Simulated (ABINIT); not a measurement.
Input and output of a self-consistent single point for Li₅Mg (C2, 6 atoms in the cell) (ABINIT).

Method of the run: PBEsol, PAW (JTH v2.0 PBE PAW, files made for PBE) (plane waves; ABINIT).

The change in words: lattice scaled by 0.98. Reference geometry:
```yaml
crystal:
  lattice:
    - [4.56066, -2.63391, 0.00000]
    - [4.56066, 2.63391, 0.00000]
    - [-3.01374, 0.00000, 4.97391]
  atoms:
    - { symbol: Li, position: [0.00317, 0.99683, 0.00000] }
    - { symbol: Li, position: [0.33010, 0.33314, 0.99974] }
    - { symbol: Li, position: [0.66686, 0.66990, 0.00026] }
    - { symbol: Li, position: [0.50039, 0.16721, 0.50118] }
    - { symbol: Li, position: [0.83279, 0.49961, 0.49882] }
    - { symbol: Mg, position: [0.16669, 0.83331, 0.50000] }
```

Reference input (self-consistent single point, DFT, PBEsol, plane waves, PAW (JTH v2.0 PBE PAW, files made for PBE)): pseudos = [Li.GGA_PBE-JTH.xml, Mg.GGA_PBE-JTH.xml]; ecut = 40 Ry; pawecutdg = 80 Ry; pawxcdev = 0; ixc = -116133; occopt = 3; tsmear = 0.00183747 Ha; ngkpt = 6 6 6; nshiftk = 1; shiftk = 0 0 0; potentials = JTH v2.0 PBE PAW; nband = 18. This run's input differs from it in these lines:

```diff
@@ -5,5 +5,5 @@
 rprim
-         8.6183945681   -4.9773760958   -0.0000000000
-         8.6183945681    4.9773760958    0.0000000000
-        -5.6951488800    0.0000000000    9.3993276685
+         8.4460269791   -4.8778291030   -0.0000000000
+         8.4460269791    4.8778291030   -0.0000000000
+        -5.5812456378    0.0000000000    9.2113414931
 natom 6
```

The program printed (abridged):

```
--- !BeginCycle
solver: {iscf: 17, nstep: 100, nline: 4, wfoptalg: 10, }
tolerances: {tolvrs: 1.00E-12, }
...

     iter   Etot(hartree)      deltaE(h)  residm     nres2
 ETOT  1  -100.38950911370    -1.004E+02 1.860E+00 2.136E+00
 ETOT  2  -100.74128128195    -3.518E-01 1.823E-02 3.498E-01
 ETOT  3  -100.73959746354     1.684E-03 8.450E-03 1.489E-01
 ETOT  4  -100.73900538119     5.921E-04 1.763E-03 1.579E-03
 ETOT  5  -100.73900060952     4.772E-06 1.234E-03 4.421E-04
   [... 3 lines left out ...]
 ETOT  9  -100.73899890441     1.378E-11 2.471E-04 3.427E-09
 ETOT 10  -100.73899890439     2.487E-11 1.932E-04 8.255E-11
 ETOT 11  -100.73899890439    -1.421E-13 1.637E-04 7.568E-12
 ETOT 12  -100.73899890439    -4.690E-13 1.132E-04 3.213E-13
 At SCF step   12       nres2   =  3.21E-13 < tolvrs=  1.00E-12 =>converged.

 Cartesian components of stress tensor (hartree/bohr^3)
  sigma(1 1)= -2.57281334E-05  sigma(3 2)=  0.00000000E+00
  sigma(2 2)= -2.50367481E-05  sigma(3 1)=  1.99679753E-06
  sigma(3 3)= -3.48378399E-05  sigma(2 1)=  0.00000000E+00

 ----iterations are completed or convergence reached----

 reduced coordinates (array xred) for    6 atoms
       0.003170000000      0.996830000000      0.000000000000
       0.330100000000      0.333140000000      0.999740000000
       0.666860000000      0.669900000000      0.000260000000
       0.500390000000      0.167210000000      0.501180000000
       0.832790000000      0.499610000000      0.498820000000
       0.166690000000      0.833310000000      0.500000000000
 cartesian forces (eV/Angstrom) at end:
   [... lines left out ...]
 Fermi (or HOMO) energy (eV) =   0.87782   Average Vxc (eV)=  -7.39272
   [... lines left out ...]
'-kT*entropy'       : -7.23444100804826E-04
total_energy        : -1.00738999396665E+02
total_energy_eV     : -2.74124758225496E+03
...

-Cartesian components of stress tensor (GPa)         [Pressure=  8.3951E-01 GPa]
- sigma(1 1)= -7.56947692E-01  sigma(3 2)=  0.00000000E+00
- sigma(2 2)= -7.36606436E-01  sigma(3 1)=  5.87478017E-02
- sigma(3 3)= -1.02496446E+00  sigma(2 1)=  0.00000000E+00

 Calculation completed.
```

The run converged in 12 iterations. Against the reference run the free energy rises by 5.7 meV/atom, the pressure goes from -0.32 to 0.84 GPa and the largest force goes from 0.035 to 0.052 eV/Å. The energy rises by more than the two pressures imply for this compression, so energy and stress aren't consistent at this cutoff and k-mesh: the sign of the reference pressure and the exact energy rise aren't settled without a convergence test.

The starting cell comes from a database of computed structures (which also holds hypothetical and non-ambient phases and stackings), without a prior relaxation at this level. Its lattice was rescaled by a random factor within 2.5 % of one. For this run, on top of that: lattice scaled by 0.98. The potentials were made for another functional than the one used.

Cost on one core of a shared machine: roughly 6 min.
